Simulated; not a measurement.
## Short convergence ladders for a (111) slab of ZrO2 (cut from a parent of space group no. 225; 9 atoms in the cell)

```
CELL_PARAMETERS angstrom
      3.61717     0.00000     0.00000
      1.80859     3.13256     0.00000
      0.00000     0.00000    21.38348
ATOMIC_POSITIONS crystal
  O  0.33333 0.33333 0.32736
  O  0.00000 0.00000 0.39641
  O  0.66667 0.66667 0.46547
  O  0.33333 0.33333 0.53453
  O  0.00000 0.00000 0.60359
  O  0.66667 0.66667 0.67264
  Zr 0.66667 0.66667 0.36188
  Zr 0.00000 0.00000 0.50000
  Zr 0.33333 0.33333 0.63811
```

Base method: PBE, PAW files (plane waves).

Base settings: basis.ecutwfc = 30.9 Ry; kpoints.mp_grid.grid = 7 7 1; hamiltonian.xc = pbe; hamiltonian.pseudopotentials = {kind: paw} (the program's default PAW files); scf.occupations.method = fermi_dirac; scf.occupations.width = 0.0007 Ry.

The count of work is k-points × plane waves × bands × iterations; it is no time. 

**The vacuum**

The mesh stays at the base's, so the ladder's end is converged at best in this setting alone.

Only quantities that move along the ladder and can be compared are tabulated.

| vacuum between outermost atoms (Å) | free energy less the last step's (meV/atom) | largest difference of a force vector from the last step's (eV/Å) | gap on the mesh (eV) | count of work / last |
|---|---|---|---|---|
| 3.0 | -14.72 | 0.215 | 3.575 | 0.26 |
| 4.0 | -2.64 | 0.034 | 3.623 | 0.28 |
| 5.0 | -0.54 | 0.007 | 3.622 | 0.31 |
| 6.0 | -0.12 | 0.002 | 3.621 | 0.39 |
| 7.0 | -0.01 | 0.001 | 3.621 | 0.39 |
| 8.0 | 0.00 | 0.000 | 3.621 | 0.41 |
| 10.0 | 0.00 | 0.000 | 3.621 | 0.43 |
| 12.0 | -0.01 | 0.000 | 3.621 | 0.47 |
| 14.0 | -0.01 | 0.000 | 3.621 | 0.57 |
| 17.0 | 0.00 | 0.000 | 3.621 | 0.66 |
| 20.0 | 0.01 | 0.000 | 3.621 | 0.74 |
| 25.0 | 0.00 | 0.000 | 3.621 | 0.87 |
| 30.0 | 0.00 | 0.000 | 3.621 | 1.0 |

Smallest vacuum between outermost atoms (Å) that holds the forces within 0.005 eV/Å of the last step, with all finer ones: 6.0, at 0.39 of the last step's count of work; the step before is off by 0.007 eV/Å.

Smallest vacuum between outermost atoms (Å) that holds the gap on the mesh within 0.02 eV of the last step, with all finer ones: 4.0, at 0.28 of the last step's count of work; the step before is off by 0.047 eV.

Smallest vacuum between outermost atoms (Å) that holds the free energy within 1 meV/atom of the last step, with all finer ones: 5.0, at 0.31 of the last step's count of work; the step before is off by 2.6 meV/atom.

**The plane-wave cutoff**

The mesh stays at the base's, so the ladder's end is converged at best in this setting alone.

Only quantities that move along the ladder and can be compared are tabulated.

```csv
basis.ecutwfc,free energy less the last step's (meV/atom),largest difference of a force vector from the last step's (eV/Å),gap on the mesh (eV),count of work / last
15.4 Ry,3014.97,0.417,3.486,0.12
18.4 Ry,1002.93,0.056,3.553,0.15
21.7 Ry,256.91,0.019,3.636,0.19
26.1 Ry,34.85,0.011,3.619,0.25
30.9 Ry,2.63,0.001,3.621,0.35
37.1 Ry,0.68,0.000,3.621,0.47
46.3 Ry,0.24,0.000,3.621,0.59
61.7 Ry,0.00,0.000,3.621,1.0
```

Coarsest basis.ecutwfc that holds the forces within 0.005 eV/Å of the last step, with all finer ones: 30.9 Ry, at 0.35 of the last step's count of work; the step before is off by 0.011 eV/Å.

Coarsest basis.ecutwfc that holds the gap on the mesh within 0.01 eV of the last step, with all finer ones: 26.1 Ry, at 0.25 of the last step's count of work; the step before is off by 0.014 eV.

Coarsest basis.ecutwfc that holds the free energy within 2 meV/atom of the last step, with all finer ones: 37.1 Ry; the step before is off by 2.6 meV/atom.

**The depth of the relaxed slab**

On a (111) slab of ZrO2 (cut from a parent of space group no. 225; 3 atoms in the cell), and deeper slabs.

In this ladder: relax = atoms; relax.f_tol = 0.02 eV/Å.

Surface energy = (E_slab − N e_bulk)/2A, with e_bulk from the bulk crystal on its finest mesh (328 k-points); errors per atom of slab and bulk, whose meshes differ, grow with N.

The mesh stays at the base's, so the ladder's end is converged at best in this setting alone.

Only quantities that move along the ladder and can be compared are tabulated.

| atoms | surface energy (J/m²) | gap on the mesh (eV) | relaxation steps |
|---|---|---|---|
| 3 | 1.026 | 3.219 | 4 |
| 6 | 0.802 | 3.810 | 5 |
| 12 | 0.833 | 3.555 | 5 |
| 15 | 0.834 | 3.501 | 5 |

Smallest size that holds the gap on the mesh within 0.1 eV: not settled: the last two steps still differ by 0.054 eV, over half the tolerance, so the ladder does not show it.

Smallest size that holds the surface energy within 0.02 J/m² of the last step, with all finer ones: 12; the step before is off by 0.032 J/m².

On the base run: the starting cell has typed, rounded lattice constants, without a prior relaxation at this level. The slab is cut from that crystal, and its faces are unrelaxed. Its lattice was rescaled by up to half a per cent. Spin polarisation is off, though cut faces can carry moments; a gap of a slab can lie between surface states.

Left out of this page: 1 run of the series outside the window shown, repeating another row's setting, or not comparable.

Keys are those of the program.
